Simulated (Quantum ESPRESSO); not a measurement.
# Worked example: self-consistent single point of K3NaFeCl6 (C2/m, 11 atoms in the cell) in Quantum ESPRESSO

Method of the run: PBEsol, PseudoDojo standard norm-conserving (PBESOL) pseudopotentials (plane waves; Quantum ESPRESSO).

Input as run:

```fortran
&control
   calculation = 'scf'
   prefix = 'run'
   outdir = './tmp'
   pseudo_dir = './'
   tprnfor = .true.
   tstress = .true.
/
&system
   ibrav = 0
   nat = 11
   ntyp = 4
   ecutwfc = 90
   occupations = 'smearing'
   smearing = 'gaussian'
   degauss = 0.0036749
   nspin = 2
   starting_magnetization(3) = 0.250
/
&electrons
   conv_thr = 1.0d-10
   mixing_beta = 0.3
/
ATOMIC_SPECIES
K     39.0983  K.upf
Na    22.9898  Na.upf
Fe    55.8450  Fe.upf
Cl    35.4500  Cl.upf
ATOMIC_POSITIONS bohr
K     4.687408960    0.000000000    5.502138868
K     4.175756164   -6.190010515    0.000000000
K     4.175756164    6.190010515    0.000000000
Na   -3.664103367    0.000000000    5.502138868
Fe    0.000000000    0.000000000    0.000000000
Cl    9.242508206   -3.347310086    7.630806353
Cl    0.132309715    3.347310086    3.373471383
Cl    0.132309715   -3.347310086    3.373471383
Cl    9.242508206    3.347310086    7.630806353
Cl   -2.617850724    0.000000000   10.682072483
Cl   11.992668645    0.000000000    0.322205252
K_POINTS automatic
2 2 3  0 0 0
CELL_PARAMETERS angstrom
   4.419430000    -6.551225000     0.000000000
   4.419430000     6.551225000     0.000000000
  -3.877920000     0.000000000     5.823213000
```

The program printed (abridged):

```
     Message from routine setup:
     using ibrav=0 with symmetry is DISCOURAGED, use correct ibrav instead
     G-vector sticks info
     --------------------
     sticks:   dense  smooth     PW     G-vecs:    dense   smooth      PW
     Sum        5925    5925   1629               262441   262441   37739

     bravais-lattice index     =            0
     lattice parameter (alat)  =      14.9336  a.u.
     unit-cell volume          =    2275.5063 (a.u.)^3
     number of atoms/cell      =           11
     number of atomic types    =            4
     number of electrons       =        94.00
     number of Kohn-Sham states=           56
     kinetic-energy cutoff     =      90.0000  Ry
     charge density cutoff     =     360.0000  Ry
     scf convergence threshold =      1.0E-10
     mixing beta               =       0.3000
     number of iterations used =            8  plain     mixing
     Exchange-correlation= PBESOL
                           (   1   4  10   8   0   0   0)

     crystal axes: (cart. coord. in units of alat)
               a(1) = (   0.559243  -0.829004   0.000000 )
               a(2) = (   0.559243   0.829004   0.000000 )
               a(3) = (  -0.490719   0.000000   0.736880 )

     reciprocal axes: (cart. coord. in units 2 pi/alat)
               b(1) = (  0.894066 -0.603133  0.595396 )
               b(2) = (  0.894066  0.603133  0.595396 )
               b(3) = ( -0.000000  0.000000  1.357073 )

     ./K.upf
     Pseudo is Norm-conserving + core correction, Zval =  9.0
     Using radial grid of 2250 points,  6 beta functions with:

     ./Na.upf
     Pseudo is Norm-conserving, Zval =  9.0
     Using radial grid of 2016 points,  4 beta functions with:

     ./Fe.upf
     Pseudo is Norm-conserving + core correction, Zval = 16.0
     Using radial grid of 1426 points,  6 beta functions with:

     ./Cl.upf
     Pseudo is Norm-conserving + core correction, Zval =  7.0
   [... lines left out ...]
         6        Cl     tau(   6) = (   0.6189065  -0.2241461   0.5109821  )
         7        Cl     tau(   7) = (   0.0088599   0.2241461   0.2258979  )
         8        Cl     tau(   8) = (   0.0088599  -0.2241461   0.2258979  )
         9        Cl     tau(   9) = (   0.6189065   0.2241461   0.5109821  )
        10        Cl     tau(  10) = (  -0.1752993   0.0000000   0.7153041  )
        11        Cl     tau(  11) = (   0.8030657   0.0000000   0.0215758  )

     number of k points=     6  Gaussian smearing, width (Ry)=  0.0037
                       cart. coord. in units 2pi/alat
        k(    1) = (   0.0000000   0.0000000   0.0000000), wk =   0.0833333
        k(    2) = (   0.0000000   0.0000000   0.4523577), wk =   0.1666667
        k(    3) = (  -0.4470331  -0.3015667  -0.2976979), wk =   0.1666667
        k(    4) = (  -0.4470331  -0.3015667   0.1546598), wk =   0.3333333
        k(    5) = (  -0.8940662   0.0000000  -0.5953959), wk =   0.0833333
        k(    6) = (  -0.8940662   0.0000000  -0.1430382), wk =   0.1666667

     Dense  grid:   262441 G-vectors     FFT dimensions: (  96,  96,  80)

     Initial potential from superposition of free atoms

     starting charge      93.9363, renormalised to      94.0000
     Self-consistent Calculation

     iteration #  1     ecut=    90.00 Ry     beta= 0.30
     Davidson diagonalization with overlap
     ethr =  1.00E-02,  avg # of iterations =  6.7

     Threshold (ethr) on eigenvalues was too large:
     Diagonalizing with lowered threshold

     Davidson diagonalization with overlap
     ethr =  3.56E-04,  avg # of iterations =  5.4

     total energy              =    -719.19010494 Ry
     estimated scf accuracy    <       0.32302733 Ry

     total magnetization       =     4.00 Bohr mag/cell
     absolute magnetization    =     4.00 Bohr mag/cell

     iteration #  2     ecut=    90.00 Ry     beta= 0.30
     Davidson diagonalization with overlap
     ethr =  3.44E-04,  avg # of iterations =  2.0

     total energy              =    -719.20398489 Ry
     estimated scf accuracy    <       0.07799589 Ry

     total magnetization       =     4.00 Bohr mag/cell
     absolute magnetization    =     4.00 Bohr mag/cell

     iteration #  3     ecut=    90.00 Ry     beta= 0.30
     Davidson diagonalization with overlap
   [... lines left out ...]

     total energy              =    -719.22605350 Ry
     estimated scf accuracy    <          8.5E-10 Ry

     total magnetization       =     4.00 Bohr mag/cell
     absolute magnetization    =     4.05 Bohr mag/cell

     iteration # 28     ecut=    90.00 Ry     beta= 0.30
     Davidson diagonalization with overlap
     ethr =  5.74E-13,  avg # of iterations =  2.5

     Magnetic moment per site  (integrated on atomic sphere of radius R)
     atom   1 (R=0.161)  charge=  7.8108  magn= -0.0004
     atom   2 (R=0.161)  charge=  7.7906  magn=  0.0000
     atom   3 (R=0.161)  charge=  7.7906  magn=  0.0000
     atom   4 (R=0.146)  charge=  8.1097  magn= -0.0004
     atom   5 (R=0.130)  charge= 14.1142  magn=  3.4749
     atom   6 (R=0.130)  charge=  5.4793  magn=  0.0516
     atom   7 (R=0.130)  charge=  5.4793  magn=  0.0516
     atom   8 (R=0.130)  charge=  5.4793  magn=  0.0516
     atom   9 (R=0.130)  charge=  5.4793  magn=  0.0516
     atom  10 (R=0.130)  charge=  5.4849  magn=  0.0442
     atom  11 (R=0.130)  charge=  5.4849  magn=  0.0442
     End of self-consistent calculation

 ------ SPIN UP ------------

          k = 0.0000 0.0000 0.0000 ( 32809 PWs)   bands (ev):

   -85.7406 -53.0091 -51.5250 -51.5141 -48.1858 -26.9803 -26.9767 -26.7079
   -20.2911 -20.2838 -20.2637 -12.1496 -11.8751 -11.8501 -11.8047 -11.6868
   -11.6533 -10.5989 -10.5500 -10.5364 -10.5029 -10.4415 -10.4063 -10.2713
   -10.2413 -10.1432  -2.2261  -1.5137  -1.4381  -1.2887  -1.2764  -1.0801
    -0.7759  -0.7541  -0.6642  -0.1271  -0.0958   0.0490   0.3405   0.3697
     0.4672   0.4888   0.5216   0.5303   0.5547   0.5768   1.5703   1.6425
     1.9115   5.3318   7.7226   7.9716   8.0575   8.4228   8.7099   8.8918

          k = 0.0000 0.0000 0.4524 ( 32835 PWs)   bands (ev):

   -85.7406 -53.0091 -51.5250 -51.5141 -48.1858 -26.9803 -26.9768 -26.7079
   -20.2911 -20.2838 -20.2638 -12.1449 -11.8997 -11.8594 -11.7840 -11.6733
   -11.6624 -10.5930 -10.5468 -10.5338 -10.4917 -10.4334 -10.3955 -10.2868
   -10.2434 -10.1678  -2.0247  -1.4444  -1.3845  -1.3318  -1.2359  -0.9961
    -0.9507  -0.9134  -0.7295  -0.0204   0.0447   0.1127   0.1368   0.3015
     0.3308   0.3397   0.4410   0.4833   0.5027   0.5081   1.6110   1.9832
     2.0086   6.2144   7.6722   7.7359   7.9481   7.9617   8.1486   8.2039

   [... 4 blocks of this kind left out ...]

 ------ SPIN DOWN ----------

          k = 0.0000 0.0000 0.0000 ( 32809 PWs)   bands (ev):

   -81.9999 -48.4793 -48.1860 -47.9465 -47.9371 -26.9804 -26.9767 -26.7082
   -20.2911 -20.2839 -20.2642 -12.0754 -11.8130 -11.7934 -11.7457 -11.6104
   -11.5825 -10.5984 -10.5499 -10.5357 -10.5011 -10.4403 -10.4027 -10.2672
   -10.2389 -10.1387  -1.9991  -1.0579  -0.7839  -0.7807  -0.6934  -0.6367
    -0.5806  -0.4735  -0.3822  -0.0875  -0.0569   0.0928   0.5166   0.5185
     0.5753   0.5921   0.6322   0.6436   3.5905   3.8190   3.9155   4.5346
     5.0943   5.4081   7.9906   8.0818   8.3120   8.4439   8.7257   8.9277

          k = 0.0000 0.0000 0.4524 ( 32835 PWs)   bands (ev):

   -81.9999 -48.4793 -48.1860 -47.9465 -47.9371 -26.9803 -26.9768 -26.7082
   -20.2911 -20.2839 -20.2643 -12.0736 -11.8362 -11.7952 -11.7284 -11.6041
   [... lines left out ...]
     the Fermi energy is     3.6977 ev
!    total energy              =    -719.22605350 Ry
     total magnetization       =     4.00 Bohr mag/cell
   [... lines left out ...]
     absolute magnetization    =     4.05 Bohr mag/cell

     convergence has been achieved in  28 iterations

     Forces acting on atoms (cartesian axes, Ry/au):

     atom    1 type  1   force =     0.00000000    0.00000000    0.00000000
     atom    2 type  1   force =     0.00000000    0.00000000    0.00000000
     atom    3 type  1   force =     0.00000000    0.00000000    0.00000000
     atom    4 type  2   force =     0.00000000    0.00000000    0.00000000
     atom    5 type  3   force =     0.00000000    0.00000000    0.00000000
     atom    6 type  4   force =     0.00099486    0.00504543    0.00720736
     atom    7 type  4   force =    -0.00099486   -0.00504543   -0.00720736
     atom    8 type  4   force =    -0.00099486    0.00504543   -0.00720736
     atom    9 type  4   force =     0.00099486   -0.00504543    0.00720736
     atom   10 type  4   force =    -0.00462264    0.00000000    0.00003252
     atom   11 type  4   force =     0.00462264    0.00000000   -0.00003252

     Total force =     0.018876     Total SCF correction =     0.000002

          total   stress  (Ry/bohr**3)                   (kbar)     P=      -13.87
  -0.00008758   0.00000000   0.00000686          -12.88        0.00        1.01
   0.00000000  -0.00010487  -0.00000000            0.00      -15.43       -0.00
   0.00000686   0.00000000  -0.00009051            1.01        0.00      -13.31

   JOB DONE.
```

The run converged in 28 iterations.

The starting cell comes from a database of computed structures (which also holds hypothetical and non-ambient phases and stackings), without a prior relaxation at this level. With one magnetic atom in the cell only a parallel order is possible.

Cost on one core of a shared machine: roughly 40 min.
